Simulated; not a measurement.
Step 3 of the relaxation of Ta vacancy in Ta3N5 (Cmcm), charge −2: positions (Å) and forces (eV/Å). Method: PBE, PAW (plane waves to 420 eV). 2×2×2 shifted k-points, spin-polarised from a moment of 1 μB. The relaxation began from the geometry relaxed at the charge before, with small random moves.

```
95
Lattice="11.7046 0.0000 0.0000 0.0000 10.3053 0.0000 0.0000 0.0000 10.3392" Properties=species:S:1:pos:R:3:forces:R:3 pbc="T T T"
Ta     0.0092     1.5616     4.3363   -0.0491   -0.0653   -0.0379
Ta    -0.0004     2.1973     7.8043    0.0072   -0.2218   -0.0812
Ta     0.0042     8.3964     2.5294    0.0180    0.1248    0.1172
Ta    -0.0031     8.8057     5.7701    0.0282   -0.3675   -0.1282
Ta     0.0029     8.9301     9.8731    0.0399   -0.0247   -0.0890
Ta     1.9706     3.1014     2.4972   -0.0262   -0.1964   -0.1648
Ta     1.9833     3.7681     5.7564   -0.0142   -0.0167   -0.0326
Ta     1.9381     3.7061     9.7825   -0.1305   -0.0759   -0.0077
Ta     1.9554     6.5199     0.5849    0.0815    0.0267   -0.0404
Ta     1.9488     6.5184     4.5426    0.1315   -0.1358   -0.0240
Ta     1.9396     7.1443     7.7693   -0.0175    0.0644    0.1400
N      0.0004     0.1389     7.0638   -0.0010    0.3483    0.6999
N     -0.0014     0.2398     8.4106    0.0025   -0.0838   -0.5988
N      0.0067     2.5890     2.7037   -0.0330    0.0097    0.0802
N      0.0018     3.0440     5.8709   -0.0444    0.0818    0.0695
N      0.0032     3.3202     9.4515   -0.0361    0.0826    0.0526
N      0.0023     7.1043     0.7634   -0.0720    0.1494   -0.0985
N      0.0026     7.0917     4.4583   -0.0699    0.1914    0.1271
N      0.0010     7.6570     7.7324   -0.0433   -0.0286   -0.0521
N      0.0112     9.7865     1.1909   -0.0317   -0.1004    0.1878
N      0.0062     9.8787     4.1202   -0.0180    0.0589   -0.1305
N      2.0326     2.0818     0.7546   -0.0445    0.0527    0.0619
N      1.9880     1.9375     4.4005    0.1084    0.0530   -0.0063
N      1.9736     2.7201     7.7447    0.1088    0.0055   -0.0241
N      1.9335     4.6961     1.2666    0.0274    0.0723    0.0128
N      1.9977     4.6659     3.9445   -0.0019    0.0574    0.0107
N      1.9534     5.6047     6.4057   -0.0035    0.0107   -0.0014
N      2.0127     5.6304     9.1368    0.0478    0.0371   -0.0249
N      1.9323     7.6420     2.6102    0.0163   -0.0074    0.0305
N      1.9663     8.3076     5.9518    0.0699    0.0250   -0.0263
N      1.9402     8.3630     9.5696    0.1337   -0.0191   -0.0289
Ta     3.8784     1.4128     0.6146    0.1088   -0.0043    0.0437
Ta     3.9250     1.3672     4.5535   -0.1261    0.0036    0.0068
Ta     3.9180     2.0465     7.7565   -0.1110   -0.0433   -0.0828
Ta     3.8925     8.2834     2.5856   -0.0606    0.0388   -0.0296
Ta     3.9032     8.9196     5.7982   -0.0134    0.0074    0.0416
Ta     3.9013     8.9538     9.7338   -0.1599   -0.0387   -0.0287
Ta     5.8502     3.1201     2.5878    0.0024    0.0362    0.0107
Ta     5.8552     3.7926     5.7818   -0.0123   -0.0228    0.0135
Ta     5.8536     3.7860     9.7369   -0.0190    0.0378    0.0081
Ta     5.8539     6.5496     0.6248   -0.0294    0.0001   -0.0141
Ta     5.8539     6.5407     4.5532   -0.0366   -0.0043   -0.0371
Ta     5.8537     7.2014     7.7752   -0.0254    0.0230   -0.0066
N      3.8992     0.4775     6.4057    0.0333    0.0371    0.0329
N      3.9094     0.4928     9.0969    0.0220   -0.0033    0.0369
N      3.9335     2.4297     2.6127    0.0339   -0.0152    0.0087
N      3.9082     3.1913     5.9246    0.0271   -0.0072    0.0098
N      3.9286     3.1916     9.5349    0.0100    0.0186    0.0352
N      3.8961     7.1333     0.7753    0.0287   -0.0583    0.0103
N      3.9042     7.1317     4.4027   -0.0310   -0.0351    0.0183
N      3.9150     7.8882     7.7682    0.0183   -0.0256   -0.0257
N      3.8807     9.8346     1.2375    0.0125    0.0684   -0.0307
N      3.9311     9.8188     3.9425    0.0197   -0.0192   -0.0170
N      5.8546     2.0144     0.7615   -0.1415    0.0003   -0.0248
N      5.8555     1.9895     4.4281    0.0413    0.0018    0.0078
N      5.8545     2.7168     7.7211    0.0286   -0.0005    0.0303
N      5.8526     4.6911     1.2387    0.0025   -0.0660    0.0266
N      5.8525     4.6805     3.9336    0.0066    0.0418    0.0186
N      5.8521     5.6471     6.4073    0.0109   -0.0235   -0.0135
N      5.8520     5.6521     9.1142    0.0086    0.0172   -0.0235
N      5.8535     7.6012     2.5870    0.0374   -0.0075   -0.0126
N      5.8520     8.3276     5.9315    0.0197    0.0366   -0.0071
N      5.8551     8.3507     9.5986    0.0481    0.0024    0.0128
Ta     7.8057     1.4178     0.6209    0.1948   -0.0657   -0.0411
Ta     7.7982     1.3692     4.5485   -0.0261   -0.0272    0.0243
Ta     7.7931     2.0430     7.7549    0.0677   -0.0078   -0.0477
Ta     7.8246     8.2819     2.5859   -0.0601    0.0591    0.0000
Ta     7.7995     8.9219     5.7999    0.0577   -0.0298    0.0097
Ta     7.8148     8.9570     9.7358    0.0115   -0.0171   -0.0445
Ta     9.7397     3.0844     2.4768    0.0897   -0.0652   -0.0110
Ta     9.7233     3.7719     5.7420    0.0767   -0.0470    0.0840
Ta     9.7677     3.7009     9.7779    0.1810   -0.0202   -0.0182
Ta     9.7479     6.5158     0.5843    0.0120    0.0045   -0.0136
Ta     9.7549     6.5117     4.5402   -0.0733   -0.0093    0.0314
Ta     9.7612     7.1445     7.7761    0.0800    0.0313   -0.0016
N      7.8078     0.4777     6.4058   -0.0201    0.0443    0.0170
N      7.7964     0.4910     9.0967   -0.0174    0.0312    0.0298
N      7.7697     2.4191     2.6066    0.0167    0.0307    0.0407
N      7.8027     3.1892     5.9238   -0.0351   -0.0142   -0.0160
N      7.7780     3.1898     9.5383   -0.0261    0.0091    0.0138
N      7.8107     7.1261     0.7773   -0.0038   -0.0088    0.0215
N      7.8006     7.1280     4.4028    0.0791   -0.0218    0.0059
N      7.7928     7.8869     7.7633   -0.0244   -0.0198    0.0181
N      7.8231     9.8375     1.2348   -0.0059   -0.0104    0.0288
N      7.7808     9.8171     3.9432   -0.0021   -0.0145   -0.0324
N      9.6797     2.0835     0.7514   -0.1159   -0.0776    0.0024
N      9.7227     1.9375     4.3886   -0.0271    0.0404    0.0217
N      9.7323     2.7215     7.7492   -0.0870   -0.0214   -0.0330
N      9.7863     4.6947     1.2676   -0.0625    0.0167    0.0068
N      9.7051     4.6648     3.9423    0.0024    0.0324   -0.0513
N      9.7549     5.6046     6.4069   -0.0036   -0.0105   -0.0553
N      9.6842     5.6280     9.1364   -0.0342    0.0561   -0.0281
N      9.7737     7.6389     2.6114    0.0332    0.0177    0.0096
N      9.7405     8.3097     5.9494   -0.1189    0.0087    0.0078
N      9.7657     8.3589     9.5689   -0.0976    0.0066    0.0096
```

The cell's energy here lies 0.047 eV above the relaxed end, reached after 8 steps.
